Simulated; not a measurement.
The starting structures come from a database of crystals and need not be the phases stable at ambient conditions.

**Evanescent states of HfSe₂ (P-3m1, CdI2 type, 3 atoms a cell, 24.3 Å³ an atom, 2 GPa at this level) along the normal of (100)**

Level of theory: r2SCAN (plane waves, PAW).

No gap correction and no spin-orbit coupling; mid-gap is the computed energy nearest the middle.

Energies count from the valence-band top; κ is the least over a 8×6 mesh across the current.

```
E (eV)  κ (1/Å)  where
------  -------  -----
0.03      0.044      Γ
0.07      0.059      Γ
0.12      0.070      Γ
0.17      0.080      Γ
0.23      0.088      Γ
0.28      0.095      Γ
0.33      0.101      Γ
0.38      0.106      Γ
0.42      0.096  off Γ
0.47      0.081  off Γ
0.53      0.060  off Γ
0.57      0.021  off Γ
```

Question: How thick must the barrier be to attenuate the transmission by 10^6 when the electrodes' Fermi level lies at 0.57 eV, and what attenuation does that film give at 0.12 eV?

Answer: d = 6 ln 10 / (2 × 0.021) = 328.9 Å. At 0.12 eV it gives 6 × 0.070/0.021 = 20.0 decades.
